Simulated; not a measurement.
The boundary is one mirror-built cell; no search for the lowest one was made.

System: mirror twin boundary on (103) in TiAl (P4/mmm), on a plane of AlTi, the half below it mirrored, in-plane lattice of the filed cell; relaxed on a coarser mesh with the in-plane cell held.

The resistance of the junction is A R = A (h/e²)[1/T − 1/(2N₁) − 1/(2N₂)] a spin, with T the transmission and N₁, N₂ the leads' channels in a cell of area A; the spins conduct in parallel.

Values are means of three energies within 0.05 eV of the Fermi level, on a potential converged at a Fermi-Dirac width of 0.05 eV. Resistances leave out the leads' Sharvin resistance. Spin-orbit coupling is left out.

Task: Predict the specific resistance of the junction and the share of channels that pass from PBE.

Result: AR = 1.1 × 10⁻¹⁵ Ω m²; 54 % of the channels of the narrower lead pass.
